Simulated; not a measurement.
CuI: Mo on a Cu site, symmetric start

The parent structure is a 16-atom supercell of CuI in the zinc blende structure (space group F-43m, No. 216; a = 6.0793 Å) at its relaxed geometry.

It is then changed as follows: a neutral Mo on a Cu site, symmetric start, atoms relaxed at fixed cell.

Calculations: plane-wave PAW DFT at the PBE level (unnamed code 420 eV), scalar-relativistic without spin-orbit coupling. Settings: 4×4×4 k-points, 0.01 eV Fermi–Dirac smearing.

The pressure goes from zero to 1.6 GPa and the energy gained by relaxation comes out as 0.50 eV. The largest displacement of a host atom from its site in the perfect cell amounts to 0.17 Å and the mean distance from the defect site to its nearest host atoms grows by 0.17 Å to 2.80 Å.

Other magnetic orders, which the real material may have, were not ruled out. In so small a cell the defect repeats every few ångströms: this is an ordered compound, not a dilute defect. The defect started on the symmetric site and kept its symmetry, so it may sit on a saddle. Spin-polarised in the final run: Mo on a Cu site; the other runs are not. The defect cell is spin-polarised and ends with 5.0 μB.
